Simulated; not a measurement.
**Pressure series in InSb**

Take InSb in the zinc blende structure (space group F-43m, No. 216; a = 6.519 Å) as the base.

Cell and atoms are relaxed at each pressure.

Level of theory: Kohn–Sham DFT with the PBEsol functional, run with PAW and 420 eV plane waves, without spin-orbit coupling.

Candidates:
(a) pressure 2.1 GPa
(b) pressure 30 GPa
(c) pressure 22.5 GPa

For the base:

The band gap is zero.

Task: Order them by band gap, lowest first.

Result: (a) pressure 2.1 GPa (zero), (b) pressure 30 GPa (0.53 eV), (c) pressure 22.5 GPa (0.66 eV)

With Sb present, leaving out spin-orbit coupling can change the band edges. Load acts through the strain it causes; cell and atoms are relaxed under it. Stability against distortions was not tested. Real InSb turns to denser, metallic phases at a few GPa; those were not computed, so the zinc blende cells at 22.5 and 30 GPa are hypothetical. All final runs are without spin polarisation. The zero gap at low pressure is a miss of PBEsol: real zinc blende InSb is a narrow-gap semiconductor.
